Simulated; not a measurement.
Input and output of a self-consistent single point for BiTeBr (P3m1, 3 atoms in the cell) (unnamed code).

Method: PBEsol, default PAW files made with PBE (plane waves; the unnamed code).

The change in words: lattice scaled by 0.98; basis.ecutrho_ratio: default → 6. Reference geometry:
```
CELL_PARAMETERS angstrom
      4.29670     0.00000     0.00000
     -2.14835     3.72105     0.00000
      0.00000     0.00000     6.78735
ATOMIC_POSITIONS crystal
  Bi 0.00000 0.00000 0.01352
  Te 0.33333 0.66667 0.26093
  Br 0.66667 0.33333 0.73292
```

Reference input (self-consistent single point, DFT, PBEsol, plane waves, default PAW files made with PBE): basis.ecutwfc = 30.9 Ry; kpoints.mp_grid.grid = 7 7 4; hamiltonian.xc = pbesol; hamiltonian.pseudopotentials = {kind: paw} (the program's default PAW files); scf.occupations.method = fermi_dirac; scf.occupations.width = 0.0007 Ry. This run's input differs from it in these lines:

Unnamed-code input:
```diff
@@ -2,5 +2,5 @@
   lattice:
-    - [4.29670100, 0.00000000, 0.00000000]
-    - [-2.14835100, 3.72105200, 0.00000000]
-    - [0.00000000, 0.00000000, 6.78734700]
+    - [4.21076700, 0.00000000, 0.00000000]
+    - [-2.10538400, 3.64663100, 0.00000000]
+    - [0.00000000, 0.00000000, 6.65160000]
   atoms:
@@ -11,2 +11,3 @@
   ecutwfc: 30.9 Ry
+  ecutrho_ratio: 6
 kpoints:
```

Output, abridged:

```
SCF iter   1: F=—  HF=-21881.341941 eV  |F-HF|=—  |Δ(HF+E_count)|=         —  Δρ=1.91e-3  dr2=6.19e-3  ethr=1.77e-3  ⟨swp⟩=7.8  Hψ=3424  notcnv=0
all-band conjugate gradients solve this SCF's bands
preconditioner: auto → Resta (q_TF=auto, 2.314 Å⁻¹)
SCF iter   2: F=—  HF=-21881.339451 eV  |F-HF|=—  |Δ(HF+E_count)|=   2.49e-3  Δρ=1.08e-3  dr2=1.14e-3  ethr=1.63e-5  ⟨swp⟩=3.0  Hψ=1458  notcnv=0
   [... lines left out ...]
SCF iter   4: F=—  HF=-21881.339601 eV  |F-HF|=—  |Δ(HF+E_count)|=   5.49e-5  Δρ=1.29e-4  dr2=2.44e-5  ethr=3.44e-7  ⟨swp⟩=2.4  Hψ=869  notcnv=0
SCF iter   5: F=—  HF=-21881.339624 eV  |F-HF|=—  |Δ(HF+E_count)|=   2.25e-5  Δρ=2.78e-5  dr2=1.04e-6  ethr=6.41e-8  ⟨swp⟩=2.9  Hψ=1151  notcnv=0
SCF iter   6: F=—  HF=-21881.339625 eV  |F-HF|=—  |Δ(HF+E_count)|=   1.16e-6  Δρ=1.29e-5  dr2=2.99e-7  ethr=2.72e-9  ⟨swp⟩=2.0  Hψ=1176  notcnv=0
SCF iter   7: F=-21881.339625 eV  HF=-21881.339625 eV  |F-HF|=3.24e-8  |Δ(HF+E_count)|=   2.06e-7  Δρ=3.08e-6  dr2=2.05e-8  ethr=2.63e-10  ⟨swp⟩=6.2  Hψ=2945  notcnv=0
SCF 1 converged in 7 iterations: F = -21881.339625 eV  dr2 = 2.05e-8
Free energy (F): -21881.339625 eV
Internal energy: -21881.339625 eV  (E = F + TS)
E sigma→0 (E₀):  -21881.339625 eV
Fermi energy:    7.008567 eV
--- Forces (eV/Å), atoms counted from 1 ---
  atom   1  Bi    -0.00000000     0.00000000    -0.81684195
  atom   2  Te     0.00000000     0.00000000     0.92417233
  atom   3  Br     0.00000000    -0.00000000    -0.10728984
--- Stress (GPa, compression-positive) ---
        2.362514      -0.000000       0.000000
       -0.000000       2.362514      -0.000000
        0.000000      -0.000000       2.410017
  P = ⅓ Tr σ = 2.3783 GPa (23.783 kbar)
  The stress holds the Pulay correction. Without it, at fixed plane waves, as pw.x and ABINIT print it: P = 2.3543 GPa
```

The run converged in 7 iterations. Against the reference run the free energy rises by 12.0 meV/atom, the pressure goes from -0.42 to 2.38 GPa, the largest force goes from 0.515 to 0.924 eV/Å and the gap on the mesh moves little (1.196 to 1.197 eV).

The starting cell comes from a database of computed structures (which also holds hypothetical and non-ambient phases and stackings), without a prior relaxation at this level. Its lattice was rescaled by up to half a per cent. One atom was moved a little off its site on purpose. For this run, on top of that: lattice scaled by 0.98. Spin-orbit coupling is off. The unnamed code's pressure includes its estimate of the finite-basis (Pulay) stress.
